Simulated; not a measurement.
## Computed paths: interstitial Br in silicon, charge state -1

Consider interstitial Br in silicon, charge state -1. All values below come from PBE, PAW (plane waves to 420 eV).

64-site cell at the relaxed PBE lattice, a 2×2×2 k-point mesh shifted by half a step, smearing 0.01 eV, spin-restricted, no finite-size correction. Static, classical nuclei. The charge state is imposed; whether it is stable for some Fermi level was not computed. Sites that were not tried may lie lower.

```tsv
Route	Start site over the lowest site run (eV)	Hop (Å)	Forward barrier (eV)	Backward barrier (eV)	Neighbours at the start	Neighbours at the saddle	Saddle order
several atoms move together, Si the farthest	0.00	1.72	1.38	1.38	Br at 2.39; Si at 2.32, Si at 2.35, Si at 2.40 Å	Br at 2.26; 2 Si at 2.26 Å	not checked, on a symmetry element
```

The neighbours listed are those of the Si atom that moves farthest, not of Br. Paths come from climbing-image nudged elastic band runs.  A band can be held on a symmetry element, so unchecked saddle points there may be too high. A further band (several atoms move together, Si the farthest, 1.71 Å) gave 1.38 eV forward on its own sampling, 1.38 eV above the lowest site run, but it passes through another well, so it is not taken as a result.

The whole set of runs took very roughly 4 core-hours.
